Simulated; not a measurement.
Defect migration in zinc-blende BN: interstitial Zn, charge state +2. The step: a concerted move, in which Zn travels most; the atom moves 1.72 Å along (-0.33, 0.00, 0.33) of the unit cell; the moving atom starts with neighbours 3 B at 1.88, B at 2.14; 3 N at 1.80, 3 N at 2.21 Å and ends with 3 B at 1.88, B at 2.14; 3 N at 1.80, 3 N at 2.21 Å. A PBE band (plane-wave PAW, a 2×2×2 k-point mesh shifted by half a step, 64 host sites, 92 SCF runs with any check of the saddle's order, static, no finite-size correction) gives a forward barrier of 0.33 eV. The check of the saddle point's order was inconclusive, and it lies on a symmetry element of the cell, where a band can be held. The charge state is imposed; whether it is stable for some Fermi level was not computed. Sites that were not tried may lie lower. The start lies 0.55 eV above the lowest site run (PBE).

Single points at the band's start and saddle point can refine it. Rough cost of one point, in units of the band's mean SCF on the same machine:

```tsv
Level	Cost of one point
PBE, a 3×3×3 k-point mesh shifted by half a step	about 3
r2SCAN at 500 eV, a 2×2×2 k-point mesh shifted by half a step	about 2
```

Task: Which of these move the barrier by more than 0.1 eV, and how far does each move it?

Result: Not one does. PBE, a 3×3×3 k-point mesh shifted by half a step: 0.00 eV; r2SCAN at 500 eV, a 2×2×2 k-point mesh shifted by half a step: +0.02 eV. Each functional is compared with PBE at the same k-points.

The program is an electronic-structure code.
